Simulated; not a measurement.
## Fluorite PtAl2: work function of the (111) face (one termination) by level of theory

No measured value is used here.

| level (code) | value (eV) |
|---|---|
| PBE | [?] |
| PBEsol | 4.27 |
| r²SCAN | 4.27 |

Task: Complete the blanks.

Result: 
- PBE, value (eV): 4.20

Density-functional levels without +SOC have no spin–orbit coupling. Computed faces are unreconstructed. Each level is taken at its own relaxed cell. The program's density-functional and Hartree–Fock values are scalar-relativistic unless marked +SOC, with PAW data made under PBE.
